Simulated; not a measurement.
**PdIn: energy against volume**

PdIn (CsCl type, Pm-3m, 18.071 Å³/atom and stress up to 0.01 GPa in the relaxed cell, cube axes along x, y and z) under an equal strain ε along all three axes. PBE in a plane-wave DFT program (PAW, default set), 420 eV, 17×17×17 Γ-centred mesh, Fermi-Dirac smearing 0.10 eV; ions are relaxed, or left where forces stay under 0.02 eV/Å, within the symmetry of each cell. Against the start cell, which lies near the measured one, the relaxed cell differs by 5.3 % in volume; the values below rest on it.

Here V stands for volume and E for E less E0.

| volume (Å³/atom) | E less E0 (meV/atom) | pressure (GPa) |
|---|---|---|
| 16.4933 | ? | ? |
| 17.0087 | 23.96 | 7.97 |
| 17.2704 | 13.00 | 5.70 |
| 17.5347 | 5.52 | 3.62 |
| 17.8017 | 1.27 | 1.73 |
| 18.0714 | 0.00 | 0.00 |
| 18.3439 | 1.50 | -1.58 |
| 18.6190 | 5.57 | -3.01 |
| 18.8969 | 12.02 | -4.32 |
| 19.1776 | 20.69 | -5.51 |

Task: Fit E against V with the third-order Birch-Murnaghan form, a cubic in V^(-2/3), and predict the withheld value at V = 16.4933.

Result: With u = V^(-2/3) - 0.145, the rows have u = 0.006200, 0.004669, 0.003161, 0.001676, 0.000213, -0.001229, -0.002648, -0.004047, -0.005426. Least squares gives E = 0.046 - 384.4·u + 655292·u² + 4627783·u³. Residuals (row less fit): 0.005, -0.007, -0.005, 0.006, 0.006, 0.000, -0.003, -0.007, 0.005; standard error 0.007 (degrees of freedom: 5). Its minimum lies at u = 0.000292, so V0 = (0.145292)^(-3/2) = 18.06. There d²E/du² = 1319000 and d³E/du³ = 2.777e7, so B0 = (4/9) × 18.06^(-7/3) × 1319000 × 0.160218 = 110 GPa (the last factor turns the table's units into GPa), and B0' = 4 + (2/3) × 0.145292 × (2.777e7)/1319000 = 6.0. B0' rests on the cubic coefficient alone and has a standard error of 0.1 from these residuals. At the withheld row, u = 0.009334, so E = 0.046 - 384.4 × 0.009334 + 655292 × 0.009334² + 4627783 × 0.009334³ = 57.313 meV/atom. The calculation gives 57.33 meV/atom, 0.017 meV/atom above the prediction (0.0 % of the range of E in the table). The row lies outside the fitted rows, so this is an extrapolation. From the scatter of the fitted rows alone, a prediction at this place has a standard error of 0.034 meV/atom, so the miss is 0.5 times that.

In a metal these values are sensitive to mesh and smearing; energies are taken to zero smearing, stresses follow the free energy. The runs aren't spin-polarised. Other structures, which can take over under pressure, weren't tried. The same form fitted to the pressure column gives B0' = 5.8; series where the two differ by over 0.4 aren't shown. Rows are the converged runs of the series near zero and its far end, less any whose ions stayed unrelaxed beside relaxed ones; series whose fitted rows scatter by over a few per cent of the range, as at a crossing or softening among them, aren't shown in this form.
